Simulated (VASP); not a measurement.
## K2S: transverse stress against strain

K2S (antifluorite, Fm-3m, 34.589 Å³/atom and stress up to 0.06 GPa in the relaxed cell, cube axes along x, y and z) under an equal strain ε along x and y, with z held. PBE in VASP (plane waves, PAW), 480 eV, 8×8×8 Γ-centred mesh, Gaussian smearing 0.05 eV; ions are relaxed, or left where forces stay under 0.02 eV/Å, within the symmetry of each cell. Stress is positive for a compressed cell.

Here s stands for strain and y for stress zz.

| strain (%) | stress zz (GPa) |
|---|---|
| -3.00 | ? |
| -1.50 | 0.41 |
| -1.00 | 0.28 |
| -0.50 | 0.17 |
| 0.00 | 0.06 |
| 0.50 | -0.05 |
| 1.00 | -0.15 |
| 1.50 | -0.23 |

**Question.** Using a straight line, estimate the missing y at s = -3.00 from the other rows, showing the fit.

**Answer.** Means: s 0, y 0.070. About the means, the sum of products is -1.5000 and the sum of squares of s is 7.0000; the slope is their ratio. Least squares gives y = 0.070 - 0.2143·s. Residuals (row less fit): 0.019, -0.004, -0.007, -0.010, -0.013, -0.006, 0.021; standard error 0.015 (degrees of freedom: 5). The slope gives the elastic constant 2C12 = 21.4 ± 0.6 GPa (± standard error of the fit, which holds the terms cut off). At the withheld row, y = 0.070 - 0.2143 × (-3.0) = 0.713 GPa. The calculation gives 0.85 GPa, 0.137 GPa above the prediction (12.7 % of the range of y in the table). The row lies outside the fitted rows, so this is an extrapolation. From the scatter of the fitted rows alone, a prediction at this place has a standard error of 0.024 GPa, so the miss is 5.7 times that.

A polynomial of degree 2 through the 12 other runs of the series gives 0.84 there, so most of the miss is curvature that the fit leaves out. Rows are the converged runs of the series near zero and its far end, less any whose ions stayed unrelaxed beside relaxed ones; series whose fitted rows scatter by over a few per cent of the range, as at a crossing or softening among them, aren't shown in this form. Most that stay on the fit to the last digits aren't either.
